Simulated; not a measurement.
Take BeTe in the zinc blende structure (space group F-43m, No. 216) as the base.

```yaml
crystal:
  lattice:
    - [0.00000, 2.77712, 2.77712]
    - [2.77712, 0.00000, 2.77712]
    - [2.77712, 2.77712, 0.00000]
  atoms:
    - { symbol: Be, position: [0.00000, 0.00000, 0.00000] }
    - { symbol: Te, position: [0.25000, 0.25000, 0.25000] }
```

Cartesian axes are those of the cell as printed.

Method: LDA, PAW, cutoff 420 eV, without spin-orbit coupling.

For the base:

The band gap is 1.79 eV.

Now apply this change: uniaxial strain ε_zz = −1.00 %, all other strain components held at zero; the atoms relax in the strained cell.

**Question.** What happens to the energy relative to the base?

**Answer.** The energy increases by 0.7 meV/atom.

**Question.** How does this affect the stress?

**Answer.** The stress (xx, yy, zz, yz, xz, xy; compression positive) comes out as (0.45, 0.45, 1.08, 0.00, 0.00, 0.00) GPa.

**Question.** What happens to the hole mass?

**Answer.** The hole mass is 0.20 mₑ along z, 0.31 mₑ across (at Γ).

**Question.** Predict the new band gap.

**Answer.** The band gap drops by 0.11 eV (1.79 eV → 1.68 eV).

Spin-orbit coupling, missing from the scalar runs, can matter with Te. Effective masses come from finite differences of ±0.01 Å⁻¹. No phonon test of stability was made.
